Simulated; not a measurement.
Starting structure for the (110) surface of bcc V, one row in 3 of the top plane missing (bottom of the slab: a bare face, its two planes held).

```xyz
17
Lattice="2.5956 0.0000 0.0000 -2.5956 7.3416 0.0000 0.0000 0.0000 27.0000" Properties=species:S:1:pos:R:3 pbc="T T T"
V      0.8652     1.2236     8.2017
V      0.0000     3.6708     8.2017
V     -0.8652     6.1180     8.2017
V     -0.8652     2.4472    10.3210
V     -1.7304     4.8944    10.3210
V      0.0000     0.0000    10.3210
V      0.0000     3.6708    12.4403
V     -0.8652     6.1180    12.4403
V      0.8652     1.2236    12.4403
V     -1.7304     4.8944    14.5597
V      0.0000     0.0000    14.5597
V     -0.8652     2.4472    14.5597
V     -0.8652     6.1180    16.6790
V      0.8652     1.2236    16.6790
V      0.0000     3.6708    16.6790
V     -0.8652     2.4472    18.7983
V     -1.7304     4.8944    18.7983
```

Calculation: PBE (plane waves to 420 eV, PAW).

Set-up: 17 atoms, 10.6 Å thick at the start; mesh 15x5x1; 0.1 eV smearing; dipole correction on; 6 atoms held, the rest relaxed; symmetry of the start imposed; no spin, no spin-orbit, no U. Held atoms (counted from 1): 1, 2, 3, 4, 5, 6.

### Question
Which atoms move most when this structure relaxes, how far, and what energy is gained?

### Answer
the energy falls by 0.27 eV. It is one candidate, not shown to be the stable structure of the face. Moves over a fifth of the largest (Å, atoms counted from 1):

| atom | Δx | Δy | Δz |
|---|---|---|---|
| V16 | 0.03 | 0.11 | -0.22 |
| V17 | -0.03 | -0.11 | -0.22 |
| V15 | 0.00 | 0.00 | -0.08 |
| V10 | -0.01 | 0.00 | -0.06 |
| V11 | 0.00 | 0.00 | 0.06 |
| V12 | 0.01 | 0.00 | -0.06 |

Path of the relaxation:

```tsv
step	E − E_final (eV)	largest force component (eV/Å)
1	0.271	0.833
2	0.019	0.201
3	0.002	0.056
4	0.001	0.035
5	0.000	0.014
```
